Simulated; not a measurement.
**Ba: response to strain**

Take Ba in the bcc (W type) structure (space group Im-3m, No. 229; a = 4.8832 Å; relaxed with 0.1 eV smearing) as the base. Axes: x, y, z lie along the cube axes.

Strains are applied to the cell and any free atomic positions relax.

Level of theory: DFT with PBEsol, PAW potentials and a 420 eV plane-wave cutoff, no SOC.

Notes on the quantities. energy relative to the base: free energy F.

```json
[
 {"change": "base", "volume per atom": "58.22 Å³", "energy relative to the base": "0 meV/atom", "pressure": "0.0 GPa", "space group": "Im-3m (No. 229)"},
 {"change": "isotropic strain −5.22 %", "volume per atom": "49.57 Å³", "energy relative to the base": "+44 meV/atom", "pressure": "1.8 GPa", "space group": "Im-3m (No. 229)"},
 {"change": "isotropic strain +0.99 %", "volume per atom": "59.97 Å³", "energy relative to the base": "+1.4 meV/atom", "pressure": "-0.3 GPa", "space group": "Im-3m (No. 229)"},
 {"change": "uniaxial strain ε_yy = −1.96 %", "volume per atom": "57.08 Å³", "energy relative to the base": "+0.9 meV/atom", "pressure": "0.2 GPa", "space group": "I4/mmm (No. 139)"},
 {"change": "tensor shear ε_xy = +0.97 %", "volume per atom": "58.22 Å³", "energy relative to the base": "+0.8 meV/atom", "pressure": "0.0 GPa", "space group": "Fmmm (No. 69)"},
 {"change": "tensor shear ε_xy = −0.71 %", "volume per atom": "58.22 Å³", "energy relative to the base": "+0.4 meV/atom", "pressure": "0.0 GPa", "space group": "Fmmm (No. 69)"}
]
```

No phonon test of stability was made. The base started in Cmcm and relaxed to Im-3m at this level.
